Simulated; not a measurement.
**A short convergence ladder for CsPbCl3 (P4mm, 5 atoms in the cell)**

```xyz
5
Lattice="5.6380 0.0000 0.0000 0.0000 5.6380 0.0000 0.0000 0.0000 5.6380" Properties=species:S:1:pos:R:3 pbc="T T T"
Cs     0.0000     0.0000     0.0500
Pb     2.8190     2.8190     2.8190
Cl     2.8190     0.0000     2.8190
Cl     0.0000     2.8190     2.8190
Cl     2.8190     2.8190     0.0000
```

Base method: PBE (plane waves, PAW).

Base settings: basis.ecutwfc = 30.9 Ry; kpoints.mp_grid.grid = 5 5 5; hamiltonian.xc = pbe; hamiltonian.pseudopotentials = {kind: paw} (the program's default PAW files); scf.occupations.method = fermi_dirac; scf.occupations.width = 0.0037 Ry.

**The width of Fermi-Dirac smearing**

The mesh stays at the base's, so the ladder's end is converged at best in this setting alone.

Only quantities that move along the ladder and can be compared are tabulated.

```tsv
scf.occupations.width	free energy less the last step's (meV/atom)	pressure (GPa)
0.0735 Ry	-212.00	2.63
0.0367 Ry	-8.77	1.29
0.0147 Ry	-0.01	1.23
0.0073 Ry	0.00	1.23
0.0015 Ry	0.00	1.23
```

Widest scf.occupations.width that holds the free energy within 5 meV/atom of the last step, with all finer ones: 0.0147 Ry; the step before is off by 8.8 meV/atom.

Widest scf.occupations.width that holds the pressure within 0.2 GPa of the last step, with all finer ones: 0.0367 Ry; the step before is off by 1.4 GPa.

On the base run: the starting cell has typed, rounded lattice constants, without a prior relaxation at this level. Its lattice was rescaled by up to half a per cent. One atom was moved a little off its site on purpose. The program's pressure includes its estimate of the finite-basis (Pulay) stress.

Keys are those of the program.
